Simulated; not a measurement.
Structure of amorphous Zr₁₆O₃₂ (periodic cell):

```
CELL_PARAMETERS angstrom
      8.87198     0.28375    -0.09207
      0.28375     8.57045    -0.09291
     -0.09207    -0.09291     8.24482
ATOMIC_POSITIONS crystal
  Zr 0.84553 0.21060 0.42368
  Zr 0.68247 0.90571 0.12262
  Zr 0.89411 0.56811 0.14334
  Zr 0.06953 0.05572 0.14492
  Zr 0.40317 0.11515 0.95554
  Zr 0.73348 0.25282 0.01800
  Zr 0.37800 0.66170 0.64658
  Zr 0.08706 0.75730 0.87856
  Zr 0.68350 0.89653 0.68788
  Zr 0.50045 0.23438 0.61009
  Zr 0.37151 0.70016 0.13366
  Zr 0.24396 0.36198 0.31863
  Zr 0.01027 0.73921 0.48864
  Zr 0.03946 0.37679 0.82532
  Zr 0.60647 0.55986 0.38031
  Zr 0.17563 0.06269 0.62988
  O  0.60068 0.68331 0.64466
  O  0.80676 0.69078 0.38505
  O  0.98124 0.22210 0.63137
  O  0.67484 0.36206 0.52178
  O  0.42718 0.72848 0.38741
  O  0.67996 0.06407 0.52326
  O  0.54974 0.27734 0.84694
  O  0.88947 0.78512 0.04308
  O  0.03680 0.97309 0.42470
  O  0.20032 0.81672 0.62644
  O  0.32233 0.65871 0.88186
  O  0.25356 0.19012 0.12983
  O  0.41498 0.46972 0.20995
  O  0.95722 0.19405 0.97275
  O  0.62955 0.66921 0.14900
  O  0.76264 0.39017 0.23728
  O  0.46056 0.89427 0.04279
  O  0.17114 0.82642 0.13773
  O  0.38757 0.45186 0.53206
  O  0.06431 0.57087 0.68710
  O  0.09295 0.56384 0.33518
  O  0.90491 0.83288 0.70135
  O  0.30993 0.17415 0.46942
  O  0.70565 0.00358 0.90282
  O  0.56417 0.14566 0.13859
  O  0.15954 0.98257 0.88216
  O  0.44266 0.01062 0.71095
  O  0.83214 0.06902 0.21068
  O  0.24666 0.25432 0.78824
  O  0.09140 0.53222 0.01392
  O  0.82082 0.45738 0.93109
  O  0.03699 0.26094 0.30470
```

Methods: PBE, scalar-relativistic without spin-orbit coupling; r2SCAN, scalar-relativistic without spin-orbit coupling; HSE06, scalar-relativistic without spin-orbit coupling. Neutral PBE cell, which sets geometry, pressure and energy: sampling: a 2×2×2 Γ-centred mesh; Fermi-Dirac width 0.02 eV; no spin polarisation. Exact exchange is cut at the faces of this 8 Å cell, which leaves hybrid gaps a finite-size error.

It comes from a melt-quench run on a machine-learned potential (CHGNet), relaxed afterwards by DFT. O atoms were pushed apart during the dynamics, to hinder bonds among them. The hot cell started wider than the set density and was brought back towards it in steps. It is the lowest in DFT energy of 2 quenches. It is a model cell: composition and starting density were chosen by hand, and all elements were melted together. No dispersion term was used. The quench was far faster than any real one, so the model tends to hold more defects than a real film. Values belong to this one cell and scatter from quench to quench. Volume and shape were free in the relaxation.

### Question
Give the pressure, the energy against reference phases and the spacing of the highest filled and lowest empty levels.

### Answer

```yaml
Pressure on a 2×2×2 Γ-centred mesh: -0.05 GPa
Largest force and stress component on that mesh (the relaxation ran on one k-point at (1/4, 1/4, 1/4)): 0.03 eV/Å and 0.1 GPa
Energy relative to monoclinic ZrO2 (lowest mix at this level among the phases computed, not always the ambient ones): 0.171 eV/atom
Gap on a 2×2×2 Γ-centred mesh (PBE): 3.66 eV
Gap at the zone centre (PBE): 3.69 eV
Gap at the zone centre (r2SCAN): 4.15 eV
Gap at the zone centre (HSE06): 5.24 eV
Distance between the nearest levels spread over more than a fifth of the atoms or a third of the atoms of their main element (six at least) (PBE, zone centre): 3.69 eV
```

### Question
At PBE and the zone centre, how localised are the states just below and above the Fermi level (participation number: the atoms over which a state spreads)?

### Answer
The highest filled state is spread over 10.4 atoms' worth, largest on O30, with weights by element (charge in smoothed Voronoi cells) O 0.94, Zr 0.06. The lowest empty state is spread over 24.7 atoms' worth, largest on Zr7, with weights by element (charge in smoothed Voronoi cells) Zr 0.65, O 0.35.

Neighbours within Zr-Zr 3.41 Å, Zr-O 2.70 Å, O-O 1.58 Å count as bonded. Two cations that share two anions don't count as bonded, nor two that share one unless they lie closer than Zr-Zr 3.32 Å.

Added carriers, by the program with PBE, scalar-relativistic without spin-orbit coupling on one k-point at (1/4, 1/4, 1/4). Charged cells keep the cell fixed and stand in a uniform background, with no image correction, at a width of 0.01 eV; where the count is odd the moment is locked at 1 μB, unless the neutral cell bore moments. Each starts from the undistorted neutral geometry alone. PBE's self-interaction favours spread-out carriers, so it can miss traps that a hybrid finds.

### Question
What happens at PBE when the cell takes an extra electron and the atoms relax?

### Answer
Relaxation lowers the charged cell by 0.20 eV. The largest moves are O37 0.19 Å, Zr7 0.18 Å, O36 0.17 Å, O26 0.16 Å. The level that holds the added charge spreads over 8.3 atoms' worth, most on Zr7 (weight 0.23): a partly localised carrier. Bonds formed: Zr7-O36. Made neutral again at that geometry, the cell lies +0.46 eV from the neutral start.

### Question
What happens at PBE when the cell takes a hole and the atoms relax?

### Answer
Relaxation lowers the charged cell by 0.21 eV. The largest moves are O42 0.21 Å, O47 0.13 Å, O26 0.10 Å, O30 0.10 Å. The level that was emptied spreads over 4.6 atoms' worth, most on O30 (weight 0.33): a localised (trapped) carrier, which neighbours of that atom can share. No bond crosses its cut-off with a change of over 0.15 Å (metal-metal contacts aside). Made neutral again at that geometry, the cell lies +0.62 eV from the neutral start.
